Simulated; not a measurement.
C (diamond, lowered to R-3m by the stress), r2SCAN, rigid bands run with an electronic-structure code: Condition of this run: biaxial stress in (111) of -22 GPa (compression positive) (the target of the relaxation). band gap 4.25 eV, N_c = 5.61e19 cm⁻³ and N_v = 1.92e19 cm⁻³ at 300 K, direction-averaged conductivity masses of 0.389 mₑ (electrons) and 0.454 mₑ (holes). Take k_BT = 0.02585 eV.

Question: What built-in voltage has an abrupt junction with N_A = 1e17 and N_D = 1e18 cm⁻³, all dopants ionised?

Answer: V_bi = E_g/e − (k_BT/e) ln(N_c N_v/(N_A N_D)) = 4.25 − 0.02585 × 9.28 = 4.01 V. It follows the computed gap one for one.

Question: A film of it is 2 nm thick. Estimate the confinement energies in an infinite well.

Answer: ħ²π²/(2m t²) = 0.376 eV·nm²/(m/mₑ × t²) gives 242 meV for electrons and 207 meV for holes, so the gap would widen to about 4.70 eV. Finite barriers and nonparabolic bands lower this, and with several valleys or bands the heaviest mass along the normal sets the lowest level, not this average.

Question: What thermal injection velocity √(2k_BT/πm) limits a ballistic channel?

Answer: 8.63e6 cm/s for electrons and 7.98e6 cm/s for holes, a ratio of √(m_h/m_e) = 1.08, for dilute carriers and direction-averaged masses. The stress makes the masses anisotropic, above all the holes', so a real channel's velocities and their ratio depend on its direction.

Rigid, parabolic bands with the computed gap; masses take one relaxation time for all states. Spin-orbit coupling is left out. Geometry: cell and atoms relaxed with PBEsol.
